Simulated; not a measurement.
**What ↑↓ start, q = (0, 0, 1/2), 4 atoms does to TiFe**

Consider TiFe in the CsCl type structure (space group Pm-3m, No. 221; a = 2.916 Å; non-magnetic).

Perturbation: the moments start antiparallel in the pattern ↑↓ in a 4-atom cell (cell doubled with q = (0, 0, 1/2) in the reciprocal basis of the base), and the cell is relaxed again.

Calculations: PBEsol (PAW; 420 eV plane waves; spin-orbit coupling left out). Γ-centred 16×16×16 mesh, Fermi–Dirac width 0.05 eV.

* **Space group (of the atoms, moments ignored)**: Pm-3m (No. 221) (base Pm-3m (No. 221))
* **Shortest interatomic distance**: 2.526 Å (base 2.526 Å)
* **Energy relative to the base (σ→0)**: 0.00 eV/atom
* **Band gap**: zero (base zero)

Final structure:

```
TiFe
1.0
    2.91623     0.00000     0.00000
    0.00000     2.91623     0.00000
    0.00000     0.00000     2.91623
Ti Fe
1 1
Direct
  0.50000   0.50000   0.50000
  0.00000   0.00000   0.00000
```

Cost of the whole job for the changed cell (relaxation, final SCF and bands): around 2.4 core-minutes (rough).

Stability against distortions was not tested. Starting moments died away, wholly or in part, for ↑↓ start, q = (0, 0, 1/2), 4 atoms and the base; another magnetic solution may exist. The final runs are not spin-polarised.
